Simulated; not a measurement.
Method: PBE (plane waves to 420 eV, PAW).

Plane-averaged electrostatic potential energy along the normal, in eV from the Fermi level, for H on monolayer 1H WS2, one in a 3x3 cell, started at the site 'top S':

```
z (Å)  V (eV)
-----  ------
5.34     4.17
5.62     4.17
5.91     4.17
6.19     4.17
6.47     4.17
6.75     4.17
7.03     4.16
7.31     4.14
7.59     4.10
7.88     4.00
8.16     3.75
8.44     3.14
8.72     1.66
9.00    -2.03
9.28    -6.78
9.56    -8.99
9.84    -9.51
10.12   -8.83
10.41   -8.22
10.69  -12.06
10.97  -16.99
11.25  -19.05
11.53  -17.08
11.81  -12.22
12.09   -8.39
12.38   -8.95
12.66   -9.61
12.94   -9.11
13.22   -6.96
13.50   -2.25
13.78    1.36
14.06    2.62
14.34    3.13
14.62    3.54
14.91    3.73
15.19    3.81
15.47    3.84
15.75    3.86
16.03    3.87
16.31    3.87
16.59    3.87
16.88    3.87
17.16    3.87
17.44    3.87
17.72    3.87
18.00    3.87
18.28    3.87
18.56    3.87
```

Model: 28-atom slab, 2x2x1 mesh, Fermi-Dirac 0.01 eV, dipole correction, 1 atoms held, the rest relaxed; held to the part of the start's symmetry that mesh and held atoms allow; spin-polarised, ending with about 0.5 μB a cell, a value that depends on the mesh; orders that need a larger cell were not tried, no spin-orbit, no U, no dispersion correction. The slab shows no gap on its mesh. At the end it is bonded to S. In PBE it is, or lies within 0.03 eV of, the lowest of the starts that converged.

### Question
The surface cell has an area of 79.19 Å². What dipole along the normal does the step between the two vacuum levels imply?

### Answer
the top vacuum level lies 0.30 eV below the bottom one; p = −ε₀ A ΔV (ε₀ = 0.005526 e/(V·Å)) gives 0.13 e·Å a cell.
